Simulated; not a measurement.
Functionals compared on a constructed model of the (0001) surface of hcp Ru, a pseudomorphic layer of Ga in the host's stacking (bottom of the slab: a bare face, its two planes held), in the program (plane waves, PAW). The structure was relaxed with PBE; the other rows are single points on it. Cutoff 420 eV.

Slab: 7 atoms, 13.1 Å thick at the start with caps and adatoms (thin: gaps and levels are the slab's own); k 16x16x1, smearing 0.1 eV, dipole-corrected; 2 atoms held, the rest relaxed; held to the start's symmetry, so lower structures may exist; no spin, no spin-orbit, no U. In PBE it lies 0.01 eV a 1x1 cell over the lowest computed structure of the same composition (a pseudomorphic layer of Ga in the other hollow). These notes are the PBE run's.

```tsv
functional	work function of the top face (eV)	rough cost of the single point
PBE	4.40	–
RPBE	4.27	roughly 17 core-seconds
```

The program is an electronic-structure code.
